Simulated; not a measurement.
Sn under a change: x(Si) = 0.5, 6 atoms, Imm2

The reference is Sn in the diamond structure (space group Fd-3m, No. 227; a = 6.569 Å).

The other end (x = 1) is Si in the diamond structure (space group Fd-3m, No. 227): 20.17 Å³/atom, gap 0.78 eV.

It is then changed as follows: Si replaces 50.0 % of the Sn, ordered in a cell of 6 atoms (starting symmetry Imm2) and fully relaxed.

The values are results of Kohn–Sham DFT with the r2SCAN functional, run with PAW and 500 eV plane waves, without spin-orbit coupling, earlier PAW set, not measurements. Γ-centred 11×11×11 mesh, Fermi–Dirac width 0.05 eV, for the changed cell.

```tsv
quantity	base	changed	shift
volume per atom	35.43 Å³	27.09 Å³	-8.34 Å³
density	5.56 g/cm³	4.50 g/cm³	-1.06 g/cm³
shortest interatomic distance	2.844 Å	2.450 Å	-0.394 Å
band gap	zero	zero	–
mixing energy (to 0.01 eV only: unlike meshes or grids)	–	+0.16 eV/atom	–
deviation of the volume from the linear (Vegard-type) interpolation	–	-2.6 %	–
```

Final structure:

```
CELL_PARAMETERS angstrom
     -2.10448     2.12702     9.07776
      2.10448    -2.12702     9.07776
      2.10448     2.12702    -9.07776
ATOMIC_POSITIONS crystal
  Sn 0.82769 0.82769 0.00000
  Sn 0.16194 0.16194 0.00000
  Si 0.50935 0.50935 0.00000
  Si 0.24578 0.74578 0.50000
  Si 0.57848 0.07848 0.50000
  Sn 0.92676 0.42676 0.50000
```

Each cell is one ordered arrangement of few atoms, which overstates ordering effects compared with a random alloy. No phonon test of stability was made. The final runs are not spin-polarised. Gaps under 0.05 eV, about the width of the smearing, are given as zero. A zero or small gap of SnSi can be the functional's error rather than a property of the material.
